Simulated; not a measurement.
Defect migration in KBr (Fm-3m): interstitial H, charge state +1. The step: a concerted move, in which H travels most; the atom moves 2.34 Å along (-0.25, -0.25, 0.00) of the unit cell; the moving atom starts with neighbours 2 Br at 1.73 Å and ends with 2 Br at 1.73 Å. DFT values are from the program (plane-wave PAW, 420 eV unless said) in a cell of 64 host sites, spin-restricted, static, with no finite-size correction. The charge state is imposed; whether it is stable for some Fermi level was not computed. Sites that were not tried may lie lower. For the PBE band: the check of the saddle point's order was inconclusive, and it lies on a symmetry element of the cell, where a band can be held.

| Level | Forward barrier (eV) | Cost of the band or of the saddle's single point |
|---|---|---|
| PBE, the Γ point alone, band relaxed | 0.34 | about 19 core-minutes (a rough figure) |
| PBE, a 2×2×2 k-point mesh shifted by half a step, same geometries | 0.34 | roughly 5 core-minutes |
| r2SCAN at 500 eV, the Γ point alone, same geometries | 0.31 | very roughly 70 core-seconds |

The program is a code for electronic structure.
